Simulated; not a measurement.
**Pressure series in SiC**

Start from SiC in the zinc blende structure (space group F-43m, No. 216; a = 4.357 Å).

Cell and atoms are relaxed at each pressure.

Level of theory: r2SCAN, PAW, 500 eV (no spin-orbit coupling), earlier PAW set.

```
variant           shortest interatomic distance     density  band gap  width of the top valence band
----------------  -----------------------------  ----------  --------  -----------------------------
base                                 3.565 bohr  3.22 g/cm³   1.71 eV                        4.82 eV
pressure −2 GPa                      3.576 bohr  3.19 g/cm³   1.72 eV                        4.79 eV
pressure −1 GPa                      3.570 bohr  3.21 g/cm³   1.71 eV                        4.80 eV
pressure 0.3 GPa                     3.563 bohr  3.22 g/cm³   1.71 eV                        4.83 eV
pressure 0.7 GPa                     3.561 bohr  3.23 g/cm³   1.71 eV                        4.83 eV
pressure 1.5 GPa                     3.557 bohr  3.24 g/cm³   1.71 eV                        4.85 eV
pressure 3 GPa                       3.550 bohr  3.26 g/cm³   1.70 eV                        4.87 eV
pressure 5 GPa                       3.540 bohr  3.29 g/cm³   1.70 eV                        4.90 eV
pressure 7.5 GPa                     3.528 bohr  3.32 g/cm³   1.69 eV                        4.94 eV
pressure 10 GPa                      3.517 bohr  3.35 g/cm³   1.68 eV                        4.98 eV
```

Load acts through the strain it causes; cell and atoms are relaxed under it. Stability against distortions was not tested. Competing high-pressure phases were not computed.
